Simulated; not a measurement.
Starting structure for HF on monolayer 1H WS2, one in a 3x3 cell, started at the site 'bridge S-S (span 3.2 Å)'.

Host crystal: monolayer 1H WS2, with a band gap (PBE, scalar-relativistic without spin-orbit coupling).

```yaml
crystal:
  lattice:
    - [9.56220, 0.00000, 0.00000]
    - [-4.78110, 8.28111, 0.00000]
    - [0.00000, 0.00000, 22.50000]
  atoms:
    - { symbol: W, position: [0.11111, 0.22222, 0.50000] }
    - { symbol: W, position: [0.11111, 0.55556, 0.50000] }
    - { symbol: W, position: [0.11111, 0.88889, 0.50000] }
    - { symbol: W, position: [0.44444, 0.22222, 0.50000] }
    - { symbol: W, position: [0.44444, 0.55556, 0.50000] }
    - { symbol: W, position: [0.44444, 0.88889, 0.50000] }
    - { symbol: W, position: [0.77778, 0.22222, 0.50000] }
    - { symbol: W, position: [0.77778, 0.55556, 0.50000] }
    - { symbol: W, position: [0.77778, 0.88889, 0.50000] }
    - { symbol: S, position: [0.22222, 0.11111, 0.56983] }
    - { symbol: S, position: [0.22222, 0.44444, 0.56983] }
    - { symbol: S, position: [0.22222, 0.77778, 0.56983] }
    - { symbol: S, position: [0.55556, 0.11111, 0.56983] }
    - { symbol: S, position: [0.55556, 0.44444, 0.56983] }
    - { symbol: S, position: [0.55556, 0.77778, 0.56983] }
    - { symbol: S, position: [0.88889, 0.11111, 0.56983] }
    - { symbol: S, position: [0.88889, 0.44444, 0.56983] }
    - { symbol: S, position: [0.88889, 0.77778, 0.56983] }
    - { symbol: S, position: [0.22222, 0.11111, 0.43017] }
    - { symbol: S, position: [0.22222, 0.44444, 0.43017] }
    - { symbol: S, position: [0.22222, 0.77778, 0.43017] }
    - { symbol: S, position: [0.55556, 0.11111, 0.43017] }
    - { symbol: S, position: [0.55556, 0.44444, 0.43017] }
    - { symbol: S, position: [0.55556, 0.77778, 0.43017] }
    - { symbol: S, position: [0.88889, 0.11111, 0.43017] }
    - { symbol: S, position: [0.88889, 0.44444, 0.43017] }
    - { symbol: S, position: [0.88889, 0.77778, 0.43017] }
    - { symbol: F, position: [0.05556, 0.27778, 0.65605] }
    - { symbol: H, position: [0.14968, 0.27778, 0.64716] }
```

Calculation: PBE with D3(BJ) dispersion (plane waves to 420 eV, PAW).

Slab: 29 atoms; k 2x2x1, smearing 0.01 eV, dipole-corrected; 1 atoms held, the rest relaxed; no symmetry held; no spin, no spin-orbit, no U. Held atoms (counted from 1): 5.

### Question
Which atoms move most when this structure relaxes, how far, and what energy is gained?

### Answer
the energy falls by 0.64 eV. At the end no host atom lies within bonding distance. In D3-corrected PBE it is, or lies within 0.03 eV of, the lowest of the starts that converged. Moves over a fifth of the largest (Å, atoms counted from 1):

```json
[
 {"atom": "F28", "Δx": "0.16", "Δy": "0.48", "Δz": "1.01"},
 {"atom": "H29", "Δx": "-0.46", "Δy": "0.87", "Δz": "0.39"}
]
```

Path of the relaxation:

```json
[
 {"step": "1", "E − E_final (eV)": "0.643", "largest force component (eV/Å)": "1.856"},
 {"step": "3", "E − E_final (eV)": "0.213", "largest force component (eV/Å)": "1.044"},
 {"step": "4", "E − E_final (eV)": "0.113", "largest force component (eV/Å)": "0.343"},
 {"step": "6", "E − E_final (eV)": "0.036", "largest force component (eV/Å)": "0.364"},
 {"step": "8", "E − E_final (eV)": "0.009", "largest force component (eV/Å)": "0.589"},
 {"step": "10", "E − E_final (eV)": "0.001", "largest force component (eV/Å)": "0.027"},
 {"step": "11", "E − E_final (eV)": "0.000", "largest force component (eV/Å)": "0.016"},
 {"step": "13", "E − E_final (eV)": "0.000", "largest force component (eV/Å)": "0.005"}
]
```
